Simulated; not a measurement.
For α-quartz-type GeO2 (metastable phase), PBEsol-D3(BJ) (plane waves, PAW) gives:

lattice parameter a: 4.911 Å
lattice parameter c: 5.659 Å
cohesive energy: 5.42 eV/atom

**Question.** What does HSE06 (plane waves, PAW) give for the same quantities?

**Answer.** 
- lattice constant a: 5.063 Å (goes up by 3.1 %)
- lattice parameter c: 5.700 Å (grows by 0.7 %)
- cohesive energy: 4.74 eV/atom (shrinks by 0.68 eV/atom)

For comparison: lattice constant a 4.987 Å (measured, temperature not stated, no zero-point or thermal correction; as tabulated in Saito and Ono (2011), arXiv:1008.4998); lattice parameter c 5.652 Å (measured, temperature not stated, not corrected to a static lattice; as tabulated in Saito and Ono (2011), arXiv:1008.4998).

Changes are worked out from the printed values.

Unless a cell is named, each level is at its own relaxed cell (PBEsol-D3(BJ) 13.13, HSE06 14.06 Å³/atom).

The program's density-functional and Hartree–Fock values are scalar-relativistic unless marked +SOC, with PAW data made under PBE.
